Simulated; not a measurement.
MnCuO2 (C2/m, No. 12; start mp-510589)

Method: PBEsol (PAW).

Numerical settings: plane-wave cutoff 500 eV, 16×16×8 k mesh (along the axes of the cell as run), Fermi–Dirac smearing 0.05 eV, spin-polarised start, scalar-relativistic PAW data made under PBE.

Cell (relaxed at this level):

```xyz
4
Lattice="2.7725 -1.4365 0.0095 2.7725 1.4365 0.0095 -1.3912 0.0000 5.6642" Properties=species:S:1:pos:R:3 pbc="T T T"
Mn     0.0000     0.0000     0.0000
Cu     2.0769     0.0000     2.8416
O      2.1632     0.0000     4.6556
O      1.9907     0.0000     1.0275
```

```yaml
magnetic moment (largest site, within a sphere): 3.18 μB
```

Note: the magnetic order run is ferromagnetic (one Mn per cell), which was assumed, not searched for or taken from measurement (CuMnO2 orders antiferromagnetically at low temperature); the relaxation could not lower the start's symmetry, so the cell can be a saddle point above a distorted one.

Moments are spin moments.

The computed numbers hold no vibrational or temperature effects.

A start named mp-… is a Materials Project structure, which can be a computed phase never made.
